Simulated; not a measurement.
**AlN: response to strain**

Base system: AlN in the zinc blende structure (space group F-43m, No. 216; a = 4.403 Å). Axes: x, y, z lie along the cube axes.

Strains are applied to the cell and any free atomic positions relax.

Calculations: PBE, no SOC.

Candidates:
(a) uniaxial strain ε_zz = −0.50 %
(b) uniaxial strain ε_zz = +1.50 %
(c) uniaxial strain ε_zz = −2.50 %

Notes on the quantities. energy relative to the base: free energy F.

**Question.** Order them by energy relative to the base, highest first.

**Answer.** (c) uniaxial strain ε_zz = −2.50 % (+5.9 meV/atom), (b) uniaxial strain ε_zz = +1.50 % (+2.1 meV/atom), (a) uniaxial strain ε_zz = −0.50 % (+0.2 meV/atom)

Whether these cells are dynamically stable was not tested. This is not the structure that AlN has at room temperature and ambient pressure.
